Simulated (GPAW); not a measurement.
Worked example: self-consistent single point of a defect of V (1 atoms in the cell) in GPAW.

Computed with PBE, GPAW PAW datasets PBE (gpaw-data 1.0.1) (plane waves; GPAW 25.7.0).

The change in words: 2 x 1 x 1 supercell, one V atom taken out, nothing relaxed; kpts: 11 11 11 → 6 11 11. Reference geometry:
```
CELL_PARAMETERS angstrom
     -1.50743     1.50743     1.50743
      1.50743    -1.50743     1.50743
      1.50743     1.50743    -1.50743
ATOMIC_POSITIONS crystal
  V  0.00000 0.00000 0.00000
```

Reference input (self-consistent single point, DFT PBE, plane waves, GPAW PAW datasets PBE (gpaw-data 1.0.1)): mode = pw; ecut = 850 eV; xc = PBE; kpts = 11 11 11; mesh shift (steps) = 0 0 0; occupations.name = methfessel-paxton; occupations.width = 0.1 eV; occupations.order = 0; nbands = -5; convergence.density = 1e-05 e/electron; symmetry.symmorphic = false; symmetry.tolerance = 0.0005. This run's input differs from it in these lines:

```diff
@@ -5,6 +5,6 @@
 atoms = Atoms(['V'],
-              cell=[[-1.507425, 1.507425, 1.507425],
+              cell=[[-3.014850, 3.014850, 3.014850],
                     [1.507425, -1.507425, 1.507425],
                     [1.507425, 1.507425, -1.507425]],
-              scaled_positions=[[0.000000, 0.000000, 0.000000]],
+              scaled_positions=[[0.500000, 0.000000, 0.000000]],
               pbc=True)
@@ -13,3 +13,3 @@
             xc='PBE',
-            kpts=(11, 11, 11),
+            kpts={'size': (6, 11, 11), 'gamma': True},
             occupations={'name': 'methfessel-paxton', 'width': 0.1, 'order': 0},
```

Output (repeated stretches shortened):

```
     iter     time        total  log10-change:
                         energy   eigst   dens
iter:   1 --:--:--    -6.790635
iter:   2 --:--:--    -6.773232   -0.24  -1.21
iter:   3 --:--:--    -6.465133   -0.46  -1.23
iter:   4 --:--:--    -6.474819   -1.08  -2.12
iter:   5 --:--:--    -6.490204   -1.59  -2.03
iter:   6 --:--:--    -6.474388   -2.09  -1.85
iter:   7 --:--:--    -6.474082   -2.95  -2.54
iter:   8 --:--:--    -6.474104c  -3.55  -2.83
iter:   9 --:--:--    -6.474146c  -3.61  -2.85
iter:  10 --:--:--    -6.474086c  -4.66  -3.30
iter:  11 --:--:--    -6.474077c  -5.34  -3.32
iter:  12 --:--:--    -6.473966c  -4.98  -3.30
   [... 3 lines left out ...]
iter:  16 --:--:--    -6.473946c  -5.98  -3.92
iter:  17 --:--:--    -6.473936c  -6.05  -3.99
iter:  18 --:--:--    -6.473936c  -7.39  -4.18
iter:  19 --:--:--    -6.473938c  -6.80  -4.30
iter:  20 --:--:--    -6.473937c  -7.70c -4.57
iter:  21 --:--:--    -6.473938c  -7.55c -4.72
iter:  22 --:--:--    -6.473938c  -8.47c -4.97
iter:  23 --:--:--    -6.473938c  -9.14c -5.10c
Converged after 23 iterations.

Dipole moment: (0.000000, 0.000000, -0.000000) |e|*Ang

Energy contributions relative to reference atoms: (reference = -25820.495562)

Kinetic:        -11.809343
Potential:      +10.002551
External:        +0.000000
XC:              -4.785434
Entropy (-ST):   -0.007406
Local:           +0.121991
SIC:             +0.000000
--------------------------
Free energy:     -6.477641
Extrapolated:    -6.473938

Showing only first 2 kpts
 Kpt  Band  Eigenvalues  Occupancy
  0     4     -1.61557    2.00000
  0     5      1.80896    2.00000
  0     6      2.43871    2.00000
  0     7      4.75144    0.00000

  1     4     -1.28690    2.00000
  1     5      1.97939    2.00000
  1     6      2.68284    2.00000
  1     7      4.45065    0.00000

Fermi level: 3.13563

No gap
No difference between direct/indirect transitions
Energy (eV): -6.473938

Forces in eV/Ang:
  0 V     0.00000    0.00000    0.00000

Stress tensor:
     0.116862     0.000325     0.000325
     0.000325     0.092283    -0.032891
     0.000325    -0.032891     0.092283
Stress (GPa, Voigt): [18.7233 14.7853 14.7853 -5.2696  0.0521  0.0521]
```

The run converged in 23 iterations. GPAW prints stress with tension positive. Against the reference run the free energy goes up by 2.04 eV/atom. Half of all V sites are empty here and the vacancies adjoin one another, so this is a hypothetical half-filled bcc lattice and the rise isn't the formation energy of an isolated vacancy.

The starting cell has typed, rounded lattice constants, without a prior relaxation at this level. Its lattice was rescaled by up to half a per cent. Spin polarisation is off, so a magnetic state, which so open a lattice of V may favour, wasn't tried.

Cost on one core of a shared machine: roughly 4 min.
